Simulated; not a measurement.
Starting structure for H2O on the 1x1 (101) surface of tetragonal HfO2 (a metastable polymorph) (cut with top plane O), one in a 2x1 cell, started at the site 'top O'.

Host crystal: tetragonal HfO2, with a band gap (PBE, scalar-relativistic without spin-orbit coupling).

```xyz
39
Lattice="7.2087 0.0000 0.0000 0.0000 6.3798 0.0000 0.0000 0.0000 27.0000" Properties=species:S:1:pos:R:3 pbc="T T T"
O      1.8022     3.1786     9.7183
O      5.4065     3.1786     9.7183
O      0.0000     0.3987     9.8915
O      3.6044     0.3987     9.8915
Hf     0.0000     4.3219    10.6690
Hf     3.6044     4.3219    10.6690
Hf     1.8022     1.2825    10.5172
Hf     5.4065     1.2825    10.5172
O      1.8022     5.2749    11.1815
O      5.4065     5.2749    11.1815
O      0.0000     2.4889    11.5079
O      3.6044     2.4889    11.5079
O      1.8022     1.0607    12.6196
O      5.4065     1.0607    12.6196
O      0.0000     4.6421    12.8574
O      3.6044     4.6421    12.8574
Hf     0.0000     2.2520    13.5836
Hf     3.6044     2.2520    13.5836
Hf     1.8022     5.5521    13.4164
Hf     5.4065     5.5521    13.4164
O      1.8022     3.1620    14.1426
O      5.4065     3.1620    14.1426
O      0.0000     0.3636    14.3804
O      3.6044     0.3636    14.3804
O      1.8022     5.3152    15.4921
O      5.4065     5.3152    15.4921
O      0.0000     2.5292    15.8185
O      3.6044     2.5292    15.8185
Hf     0.0000     0.1418    16.4828
Hf     3.6044     0.1418    16.4828
Hf     1.8022     3.4823    16.3310
Hf     5.4065     3.4823    16.3310
O      1.8022     1.0256    17.1085
O      5.4065     1.0256    17.1085
O      0.0000     4.6255    17.2817
O      3.6044     4.6255    17.2817
O      3.6044     4.6255    18.9217
H      4.2044     5.3955    19.0717
H      4.2044     3.8555    19.0717
```

All values below come from PBE (plane waves to 420 eV, PAW).

Model: 39-atom slab, 7.6 Å thick at the start under the adsorbate (thin: gaps and levels are the slab's own), 3x3x1 mesh, Fermi-Dirac 0.01 eV, dipole correction, 16 atoms held, the rest relaxed; no symmetry held; no spin, no spin-orbit, no U, no dispersion correction. Held atoms (counted from 1): 1, 2, 3, 4, 5, 6, 7, 8, 9, 10, 11, 12, 13, 14, 15, 16.

Question: Which atoms move most when this structure relaxes, how far, and what energy is gained?

Answer: the energy falls by 6.29 eV; the adsorbate came apart. At the end it is bonded to Hf + O. In PBE this state lies 0.04 eV over the lowest of the starts that converged ('over O at depth 1.5 Å', where the adsorbate came apart). Moves over a fifth of the largest (Å, atoms counted from 1):

```json
[
 {"atom": "H39", "Δx": "-2.16", "Δy": "-1.09", "Δz": "0.07"},
 {"atom": "O37", "Δx": "-1.48", "Δy": "-1.13", "Δz": "-0.41"},
 {"atom": "H38", "Δx": "-0.67", "Δy": "-0.91", "Δz": "-0.82"},
 {"atom": "O36", "Δx": "0.55", "Δy": "0.28", "Δz": "0.31"}
]
```

Path of the relaxation:

| step | E − E_final (eV) | largest force component (eV/Å) |
|---|---|---|
| 1 | 6.293 | 11.561 |
| 8 | 1.600 | 0.455 |
| 15 | 1.374 | 0.425 |
| 23 | 1.326 | 0.117 |
| 33 | 1.276 | 0.870 |
| 40 | 0.703 | 0.497 |
| 47 | 0.219 | 1.173 |
| 55 | 0.000 | 0.026 |
